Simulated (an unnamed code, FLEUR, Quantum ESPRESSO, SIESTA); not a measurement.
## One structure in several programs: CuZn (P1, 2 atoms in the cell)

Self-consistent single point, at a second geometry (atoms moved at random). First geometry:

```
CELL_PARAMETERS angstrom
      2.95000     0.00000     0.00000
      0.00000     2.95000     0.00000
      0.00000     0.00000     2.95000
ATOMIC_POSITIONS crystal
  Zn 0.50000 0.50000 0.50000
  Cu 0.00000 0.00000 0.00000
```

Second geometry:
```yaml
crystal:
  lattice:
    - [2.95000, 0.00000, 0.00000]
    - [0.00000, 2.95000, 0.00000]
    - [0.00000, 0.00000, 2.95000]
  atoms:
    - { symbol: Zn, position: [0.50079, 0.51093, 0.50582] }
    - { symbol: Cu, position: [0.99921, 0.98907, 0.99419] }
```

Shared settings, as the unnamed code writes them: kpoints.mp_grid.grid = 15 15 15; scf.occupations.method = gaussian; scf.occupations.width = 0.272 eV. Potentials and cutoffs stand in the table.

```json
[
 {"code": "Quantum ESPRESSO", "model": "PBE, PSlibrary PAW (PBE) pseudopotentials", "ΔF from the first geometry (meV/atom)": "6.4", "pressure (GPa)": "0.13", "largest force (eV/Å)": "0.350", "cutoff": "50 Ry"},
 {"code": "FLEUR", "model": "PBE, all-electron FLAPW (FLEUR), scalar-relativistic valence", "ΔF from the first geometry (meV/atom)": "–", "pressure (GPa)": "–", "largest force (eV/Å)": "0.352", "cutoff": "Kmax 3.5 1/bohr"},
 {"code": "SIESTA", "model": "GGA PBE, numerical atomic orbitals DZP, PseudoDojo PBE standard norm-conserving potentials (rewritten from UPF to PSML)", "ΔF from the first geometry (meV/atom)": "7.3", "pressure (GPa)": "-0.45", "largest force (eV/Å)": "0.401", "cutoff": "grid 300 Ry"},
 {"code": "unnamed code", "model": "PBE, default PAW files", "ΔF from the first geometry (meV/atom)": "6.3", "pressure (GPa)": "1.89", "largest force (eV/Å)": "0.348", "cutoff": "default"}
]
```

A dash marks a value that a program does not give, or that is left out as unsure.

On the unnamed code's run: spin polarisation is off.

The spread over the programs that give each value: ΔF from the first geometry within 1.0 meV/atom; pressure within 2.34 GPa; largest force within 0.053 eV/Å.

SIESTA uses small atom-centred bases, whose incompleteness enters pressures, forces and empty levels differently from a plane-wave cutoff. FLEUR treats all electrons, but the usual bases taken here (sphere radii, linearisation, local orbitals, empty states) were not tested for convergence, so the values are no reference for the others. The unnamed code's pressure is given at a fixed set of plane waves, as the other plane-wave codes print theirs; with its correction for the finite basis it is 2.04 GPa. In the pressure, SIESTA (by 1.46) lies more than 1 GPa from the median of the plane-wave programs.

The starting cell has typed, rounded lattice constants, without a prior relaxation at this level. For this run, on top of that: atoms moved at random.

Keys are those of the unnamed code.
